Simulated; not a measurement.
Starting geometry of a relaxation of a model of amorphous In24O37Cu2, as a machine-learned potential (CHGNet) left it. It is a model cell: composition and starting density were chosen by hand, and all elements were melted together.

```
CELL_PARAMETERS angstrom
      9.60568     0.00000     0.00000
      0.00000     9.60568     0.00000
      0.00000     0.00000     9.60568
ATOMIC_POSITIONS crystal
  In 0.77742 0.31497 0.99383
  In 0.80948 0.65954 0.95317
  In 0.59181 0.81987 0.20049
  In 0.27691 0.54324 0.28973
  In 0.45105 0.48884 0.96735
  In 0.33059 0.68823 0.65417
  In 0.19525 0.95778 0.34062
  In 0.97391 0.16483 0.65835
  In 0.07594 0.02662 0.98085
  In 0.98332 0.48768 0.47628
  In 0.61733 0.47368 0.30213
  In 0.09055 0.32010 0.11174
  In 0.48183 0.89648 0.89174
  In 0.94966 0.76666 0.25475
  In 0.57259 0.02681 0.50243
  In 0.33516 0.20767 0.83270
  In 0.68704 0.67777 0.56635
  In 0.82304 0.13149 0.29241
  In 0.42713 0.15043 0.19779
  In 0.00388 0.79824 0.65899
  In 0.22582 0.73402 0.02085
  In 0.69060 0.33658 0.66423
  In 0.35286 0.35972 0.55096
  In 0.09989 0.46017 0.82010
  O  0.94214 0.47365 0.98151
  O  0.49491 0.56535 0.57147
  O  0.95079 0.38613 0.66615
  O  0.50127 0.21756 0.64474
  O  0.68498 0.85672 0.97373
  O  0.23978 0.50609 0.06248
  O  0.32166 0.42197 0.77724
  O  0.66059 0.47144 0.87660
  O  0.76732 0.66705 0.18006
  O  0.81671 0.70747 0.73918
  O  0.40447 0.89172 0.10427
  O  0.01238 0.81345 0.03214
  O  0.74379 0.46789 0.48727
  O  0.73706 0.32553 0.20818
  O  0.13828 0.67569 0.78897
  O  0.46614 0.89338 0.66645
  O  0.40438 0.68993 0.87948
  O  0.37712 0.06112 0.39784
  O  0.07735 0.42585 0.29481
  O  0.96807 0.98289 0.77886
  O  0.21291 0.53233 0.51197
  O  0.27596 0.99779 0.86768
  O  0.92078 0.69740 0.47062
  O  0.46689 0.26247 0.00822
  O  0.97388 0.97167 0.33084
  O  0.12028 0.24674 0.90273
  O  0.63683 0.82834 0.42192
  O  0.19777 0.18808 0.61993
  O  0.92198 0.15911 0.08895
  O  0.20238 0.11908 0.16474
  O  0.18005 0.74435 0.25277
  O  0.48502 0.60345 0.18512
  O  0.77531 0.15168 0.51783
  O  0.19293 0.84901 0.54899
  O  0.62344 0.04675 0.25151
  O  0.41809 0.35906 0.33352
  O  0.78618 0.19510 0.80810
  Cu 0.28797 0.00624 0.63987
  Cu 0.76250 0.00616 0.87150
```

These are PBE, scalar-relativistic without spin-orbit coupling (plane waves to 420 eV, PAW) values and carry that method's errors. Sampling: the zone centre alone; Fermi-Dirac width 0.02 eV; no spin polarisation. The cell may change its shape at fixed volume.

Bonds are counted up to In-In 3.12 Å, In-O 2.64 Å, In-Cu 3.01 Å, O-O 1.58 Å, O-Cu 2.38 Å, Cu-Cu 2.90 Å. Two cations that share two anions don't count as bonded, nor two that share one unless they lie closer than In-In 3.04 Å, In-Cu 2.93 Å, Cu-Cu 2.82 Å.

Q: What does the relaxation do?

A: The energy falls by 14 meV/atom in 22 steps, and the largest force component goes from 0.82 to 0.025 eV/Å. The run converged. Stress components of up to 0.9 GPa stay. Mean coordination at one set of cut-offs (metal atoms count anions alone where O, N, F or Cl are present): In 5.50 to 5.42, O 3.76 to 3.73, Cu 3.50 to 4.00.

Q: How do the atoms move (Å, apart from the cell's own change and a common shift)?

A: 
| atom | dx | dy | dz |
|---|---|---|---|
| In22 | 0.22 | -0.45 | -0.34 |
| In8 | 0.36 | 0.06 | 0.48 |
| O46 | 0.23 | 0.19 | -0.41 |
| In15 | 0.17 | -0.39 | -0.23 |
| Cu62 | 0.34 | 0.29 | -0.15 |
| O32 | -0.02 | 0.28 | 0.29 |
| In19 | 0.07 | 0.28 | 0.20 |
| O51 | 0.09 | -0.28 | -0.17 |
| O57 | -0.05 | -0.26 | -0.15 |
| O28 | 0.00 | 0.23 | 0.19 |
| In1 | -0.29 | 0.03 | -0.04 |
| In16 | 0.18 | 0.17 | 0.15 |
| O38 | -0.23 | -0.18 | -0.01 |
| In23 | 0.13 | 0.21 | 0.11 |
| O42 | 0.01 | -0.05 | 0.26 |
| O35 | -0.18 | -0.09 | -0.16 |
| O48 | 0.13 | 0.18 | 0.11 |
| O34 | -0.13 | 0.21 | 0.01 |
| In9 | -0.06 | -0.03 | 0.21 |
| In5 | -0.04 | 0.21 | -0.04 |
| In17 | 0.08 | -0.20 | 0.00 |
| In11 | 0.13 | 0.08 | -0.15 |
| O59 | -0.15 | -0.13 | -0.04 |
| O41 | -0.09 | 0.13 | -0.12 |
| O43 | 0.02 | -0.19 | 0.05 |
| Cu63 | -0.15 | 0.04 | 0.11 |
| O52 | 0.14 | 0.02 | -0.12 |
| O40 | 0.00 | 0.11 | -0.15 |
| In3 | -0.12 | -0.08 | -0.11 |
| O44 | 0.07 | -0.02 | 0.16 |
| In6 | -0.11 | 0.11 | -0.08 |
| O26 | -0.08 | 0.15 | 0.00 |
| O33 | -0.01 | -0.14 | 0.03 |
| In18 | -0.04 | -0.09 | -0.10 |
| O49 | -0.02 | -0.06 | -0.12 |
| In14 | -0.07 | -0.06 | 0.10 |
| O27 | 0.07 | -0.11 | -0.02 |
| O37 | 0.02 | -0.11 | -0.07 |
| O39 | -0.12 | 0.02 | -0.02 |
| O25 | -0.05 | -0.12 | 0.02 |
| In12 | -0.12 | 0.01 | -0.02 |
| O47 | 0.02 | -0.09 | 0.08 |
| O31 | -0.06 | 0.09 | 0.06 |
| In20 | -0.05 | 0.11 | 0.03 |
| O29 | 0.01 | -0.05 | 0.11 |
| O58 | -0.05 | 0.10 | 0.02 |
| O60 | 0.05 | 0.07 | 0.07 |
| In13 | 0.04 | 0.05 | -0.09 |
| O50 | 0.05 | -0.09 | 0.00 |
| In7 | 0.03 | -0.10 | -0.03 |
| O30 | -0.08 | 0.01 | -0.06 |
| O36 | -0.07 | -0.05 | 0.06 |
| In24 | -0.04 | 0.07 | 0.06 |
| O53 | -0.08 | 0.01 | -0.04 |
| O54 | 0.09 | 0.00 | 0.03 |
| O61 | -0.04 | -0.04 | 0.06 |
| In21 | -0.08 | -0.01 | -0.01 |
| O55 | -0.04 | -0.07 | 0.03 |
| O56 | -0.08 | 0.01 | -0.01 |
| In10 | 0.05 | -0.03 | -0.01 |
| In4 | -0.02 | -0.04 | -0.02 |
| In2 | 0.01 | 0.02 | 0.02 |
| O45 | 0.01 | 0.03 | -0.01 |
